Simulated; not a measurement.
**Computed paths: interstitial F in monoclinic HfO2, charge state -1**

Defect: interstitial F in monoclinic HfO2, charge state -1. Calculation: PBE, PAW (plane waves to 420 eV).

96-site cell at the relaxed PBE lattice, the Γ point alone, smearing 0.01 eV, spin-restricted, no finite-size correction. No zero-point or tunnelling terms. Spin-orbit coupling is left out. The charge state is imposed; whether it is stable for some Fermi level was not computed. Sites that were not tried may lie lower.

Barriers: single points on a 2×2×2 k-point mesh shifted by half a step at the bands' geometries.

```json
[
 {"Route": "a concerted move, in which F travels most", "Start site over the lowest site run (eV)": "0.00", "Hop (Å)": "1.66", "Forward barrier (eV)": "0.13", "Backward barrier (eV)": "0.13", "Neighbours at the start": "Hf at 2.14, Hf at 2.28, Hf at 2.55; O at 2.27, O at 2.34, O at 2.40, O at 2.45, O at 2.51, O at 2.63 Å", "Neighbours at the saddle": "Hf at 2.15, Hf at 2.16; O at 2.35, 3 O at 2.36, O at 2.68, O at 2.70 Å", "Saddle order": "first order", "Forward, on the band's own sampling (eV)": "0.12"}
]
```

Paths come from climbing-image nudged elastic band runs.   A further band (a concerted move, in which F travels most, 3.50 Å) gave 1.24 eV forward on its own sampling, 1.24 eV above the lowest site run, but the program raised a doubt about this barrier, so it is not taken as a result.
